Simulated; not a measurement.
## rock-salt SrO (1 1 1) on 4H silicon carbide (0 0 1) (film strained to the substrate, started from cuts of the bulks and a machine-learned relaxation; metallic at this level, with no gap by band count)

A periodic stack without vacuum, rock-salt SrO (1 1 1) on 4H silicon carbide (0 0 1) (film strained to the substrate, started from cuts of the bulks and a machine-learned relaxation; metallic at this level, with no gap by band count): substrate slab Si32C32, film O12Sr12, surface cells [[0, 2], [-2, 0]] and [[1, -2], [2, -1]], film strained by -2.7 and -2.7 %, outermost planes Si/C and O/Sr as cut, which need not be the usual terminations and can put a slab off its formula.

The start was prepared with a machine-learned potential, and the result is one local minimum, with the in-plane cell held and forces under 0.04 eV/Å; the film can end far from its bulk form.

Levels used, each named beside its values: PBE (plane waves to 420 eV, PAW); HSE06 (plane waves to 420 eV, PAW). Geometries and values that name no level are of the first. No spin–orbit coupling; PBE gaps are too small against experiment. Its k-point mesh 4×4×1, Fermi–Dirac width 0.05 eV. HSE06 ran on meshes of its own (7×7×2, 3×3×5); its edges and gaps are taken over the mesh and over extra points off it, mostly where PBE has its edges.

```
Item                                                                                                               Value
--------------------------------------------------------------------------------  --------------------------------------
interface area                                                                                                   33.2 Å²
period                                                                                                           33.99 Å
gaps between the outermost planes at the two interfaces                                                  1.06 and 2.52 Å
Si–Sr contacts across the interfaces within 1.22 times the sum of covalent radii                         14, mean 3.34 Å
C–Sr contacts across the interfaces within 1.22 times the sum of covalent radii                           5, mean 2.95 Å
C–O contacts across the interfaces within 1.22 times the sum of covalent radii                            3, mean 1.37 Å
two interfaces                                                                    unlike, so that offsets are their mean
valence offset, film less substrate (PBE)                                                                       -1.38 eV
valence offset, film less substrate (HSE06 edges on the PBE line-up)                                            -1.86 eV
conduction offset (HSE06 edges on the PBE line-up)                                                              -0.25 eV
spin-polarised check at this geometry                                                    keeps a moment, energy -0.04 eV
```

```
CELL_PARAMETERS angstrom
      6.18804    -0.00010    -0.04086
      3.09396     5.35902    -0.04286
      0.42066    -0.81172    33.99196
ATOMIC_POSITIONS crystal
  Si 0.91191 0.58506 0.03728
  Si 0.54921 0.48018 0.03736
  Si 0.96792 0.00437 0.03628
  Si 0.44410 0.95005 0.03739
  Si 0.95131 0.53266 0.18560
  Si 0.45176 0.52947 0.18563
  Si 0.95062 0.03136 0.18529
  Si 0.44849 0.03223 0.18563
  Si 0.12012 0.19148 0.11055
  Si 0.62542 0.17877 0.11058
  Si 0.13308 0.68375 0.11054
  Si 0.62600 0.68505 0.11227
  Si 0.27481 0.37817 0.26020
  Si 0.77552 0.37798 0.26000
  Si 0.27482 0.87771 0.26003
  Si 0.77484 0.87837 0.25998
  C  0.95949 0.52553 0.09260
  C  0.47253 0.50632 0.09264
  C  0.96176 0.01458 0.09228
  C  0.45309 0.01277 0.09268
  C  0.94438 0.54186 0.24146
  C  0.44432 0.54048 0.24151
  C  0.94393 0.04140 0.24127
  C  0.44292 0.04190 0.24151
  C  0.11666 0.19772 0.16685
  C  0.61925 0.19203 0.16688
  C  0.12244 0.69452 0.16685
  C  0.61931 0.69499 0.16789
  C  0.26807 0.38814 0.31624
  C  0.76859 0.38808 0.31607
  C  0.26817 0.88792 0.31614
  C  0.76856 0.88802 0.31604
  Si 0.93240 0.55830 0.33467
  Si 0.43313 0.55766 0.33450
  Si 0.93239 0.05831 0.33455
  Si 0.43335 0.05765 0.33441
  Si 0.91555 0.58260 0.48120
  Si 0.41141 0.58506 0.48499
  Si 0.91526 0.08771 0.48274
  Si 0.41696 0.08333 0.48526
  Si 0.09354 0.23594 0.40877
  Si 0.58916 0.23845 0.40931
  Si 0.09161 0.73833 0.40893
  Si 0.58803 0.73894 0.40921
  Si 0.21835 0.43994 0.55894
  Si 0.74074 0.44252 0.55819
  Si 0.22633 0.93825 0.55971
  Si 0.77358 0.91440 0.55566
  C  0.92547 0.56828 0.39073
  C  0.42640 0.56745 0.39033
  C  0.92541 0.06869 0.39050
  C  0.42746 0.06724 0.39017
  C  0.90797 0.59104 0.53470
  C  0.40146 0.59640 0.54252
  C  0.90663 0.10668 0.53754
  C  0.41610 0.09130 0.54528
  C  0.08933 0.24472 0.46453
  C  0.58165 0.24914 0.46577
  C  0.08413 0.74948 0.46475
  C  0.57984 0.74867 0.46551
  C  0.04164 0.53662 0.61271
  C  0.81151 0.49816 0.61039
  C  0.10530 0.92760 0.61171
  C  0.95164 0.82251 0.60426
  O  0.19114 0.92629 0.64741
  O  0.18831 0.42822 0.64588
  O  0.70328 0.50214 0.64563
  O  0.66632 0.30367 0.74151
  O  0.02585 0.59242 0.74311
  O  0.31714 0.94886 0.73978
  O  0.32762 0.63118 0.83097
  O  0.66074 0.96307 0.83137
  O  0.99368 0.29597 0.83099
  O  0.98310 0.97943 0.91873
  O  0.31578 0.31335 0.92189
  O  0.64930 0.64646 0.92284
  Sr 0.33906 0.60301 0.69666
  Sr 0.54959 0.97823 0.64379
  Sr 0.99429 0.28558 0.69848
  Sr 0.99082 0.95386 0.78171
  Sr 0.34304 0.27666 0.78197
  Sr 0.66308 0.63334 0.78199
  Sr 0.65504 0.30631 0.87192
  Sr 0.99073 0.63500 0.87173
  Sr 0.32136 0.97083 0.87207
  Sr 0.29633 0.66382 0.96181
  Sr 0.65516 0.99085 0.96164
  Sr 0.98204 0.30592 0.96200
```
